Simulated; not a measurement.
Defect migration in fcc Cu: Hf-vacancy pair (Hf on one host Cu site, one Cu site vacant), neutral cell. The step: direct exchange of Hf with the vacancy (Hf-vacancy distance between ideal sites 2.57 Å throughout); the atom moves 2.06 Å along (0.00, 0.40, 0.40) of the unit cell; the moving atom starts with neighbours 4 Cu at 2.60, 2 Cu at 2.64, 4 Cu at 2.71, Cu at 2.79, 2 Cu at 3.36 Å and ends with 4 Cu at 2.60, 2 Cu at 2.64, 4 Cu at 2.71, Cu at 2.79, 2 Cu at 3.36 Å. DFT values are from the program (plane-wave PAW, 420 eV unless said) in a cell of 32 host sites, spin-restricted, static, with no finite-size correction. Forms of the defect that were not tried may lie lower. The 2×2×2 mesh is too coarse for a converged barrier in this metal cell (compare the two PBE rows), so the r2SCAN value is to be compared only with PBE on that same mesh, not taken as a converged barrier. For the PBE band: the program found a first-order saddle point.

| Level | Forward barrier (eV) | Cost of the band or of the saddle's single point |
|---|---|---|
| CHGNet universal potential (has no charge state), its own band | 0.30 | - |
| PBE, a 2×2×2 k-point mesh shifted by half a step, band relaxed | 0.54 | roughly 29 core-minutes |
| PBE, a 4×4×4 k-point mesh shifted by half a step, same geometries | 0.32 | around 5 core-minutes (rough) |
| r2SCAN at 500 eV, a 2×2×2 k-point mesh shifted by half a step, same geometries | … | around 110 core-seconds (rough) |

**Question.** What belongs in the gaps?

**Answer.** 
- r2SCAN at 500 eV, a 2×2×2 k-point mesh shifted by half a step, same geometries, Forward barrier (eV): 0.57

The program is an electronic-structure code.
